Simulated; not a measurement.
TiAl (0 0 1) on hexagonal La2O3 (0 0 1), 1 H added to 3 surface sites at each interface (film strained to the substrate, started from cuts of the bulks and a machine-learned relaxation)

A periodic stack without vacuum, TiAl (0 0 1) on hexagonal La2O3 (0 0 1), 1 H added to 3 surface sites at each interface (film strained to the substrate, started from cuts of the bulks and a machine-learned relaxation): substrate slab La12O24, film Ti15Al10H2, surface cells [[0, -1], [3, 1]] and [[1, -1], [3, 2]], film strained by -1.4 and +2.5 %, outermost planes O/O and Ti/Ti as cut, which need not be the usual terminations and can put a slab off its formula.

The start was prepared with a machine-learned potential, and the result is one local minimum, with the in-plane cell held and forces under 0.04 eV/Å; the film can end far from its bulk form.

All values below come from PBE (plane waves to 420 eV, PAW). No spin–orbit coupling; the runs are not spin-polarised; PBE gaps are too small against experiment. Its k-point mesh 7×3×1, Fermi–Dirac width 0.05 eV.

```
Property                                                                                     Result
--------------------------------------------------------------------------------  -----------------
interface area                                                                              40.3 Å²
period                                                                                      24.96 Å
gaps between the outermost planes at the two interfaces                           -0.20 and -0.09 Å
O–Ti contacts across the interfaces within 1.22 times the sum of covalent radii     22, mean 2.04 Å
La–Ti contacts across the interfaces within 1.22 times the sum of covalent radii    18, mean 3.93 Å
```

```
CELL_PARAMETERS angstrom
      3.93948    -0.00057     0.09915
      1.97103    10.23847     0.08413
      1.14061     2.67504    25.00421
ATOMIC_POSITIONS crystal
  La 0.38997 0.07651 0.22738
  La 0.74357 0.40113 0.21672
  La 0.06704 0.74794 0.22096
  La 0.88097 0.21945 0.10354
  La 0.17169 0.57678 0.09534
  La 0.56141 0.89247 0.09884
  O  0.96553 0.99768 0.15919
  O  0.30939 0.26848 0.16447
  O  0.65504 0.69007 0.15764
  O  0.44751 0.12690 0.06429
  O  0.73459 0.44878 0.10570
  O  0.12216 0.80100 0.07183
  O  0.97940 0.14252 0.99024
  O  0.01087 0.61606 0.00029
  O  0.59467 0.93366 0.98372
  La 0.36806 0.98499 0.47425
  La 0.66088 0.34318 0.46469
  La 0.97511 0.66926 0.47328
  La 0.79428 0.16142 0.35244
  La 0.14757 0.48612 0.34209
  La 0.47296 0.81361 0.34940
  O  0.88061 0.87126 0.41443
  O  0.22634 0.29371 0.40575
  O  0.57477 0.56433 0.41194
  O  0.35706 0.04813 0.33442
  O  0.71053 0.38611 0.31528
  O  0.03618 0.71322 0.31888
  O  0.82659 0.17608 0.25538
  O  0.18080 0.51298 0.23676
  O  0.50305 0.84924 0.25203
  O  0.54779 0.94557 0.57037
  O  0.13026 0.22033 0.59076
  O  0.94768 0.62616 0.58536
  O  0.80245 0.11359 0.46668
  O  0.09313 0.43265 0.50726
  O  0.41348 0.76178 0.50046
  Ti 0.61658 0.24353 0.62516
  Ti 0.05026 0.42343 0.58301
  Ti 0.44644 0.59583 0.61881
  Ti 0.80288 0.80320 0.61596
  Ti 0.25537 0.03594 0.62232
  Al 0.71453 0.99950 0.69921
  Al 0.09906 0.20854 0.70653
  Al 0.49735 0.40608 0.70499
  Al 0.89663 0.59826 0.70670
  Al 0.30120 0.79358 0.69804
  Ti 0.57899 0.18209 0.77885
  Ti 0.97136 0.37727 0.79144
  Ti 0.37127 0.58147 0.78815
  Ti 0.77610 0.77910 0.78419
  Ti 0.18090 0.97639 0.78045
  Al 0.65532 0.96026 0.86231
  Al 0.05743 0.15064 0.86156
  Al 0.45040 0.34955 0.86528
  Al 0.83908 0.56178 0.86938
  Al 0.24903 0.76558 0.87051
  Ti 0.48742 0.13239 0.98727
  Ti 0.92920 0.31726 0.94058
  Ti 0.29900 0.52618 0.94664
  Ti 0.75289 0.75366 0.95330
  Ti 0.09802 0.96629 0.95031
  H  0.55110 0.42360 0.58275
  H  0.39992 0.33922 0.98046
```
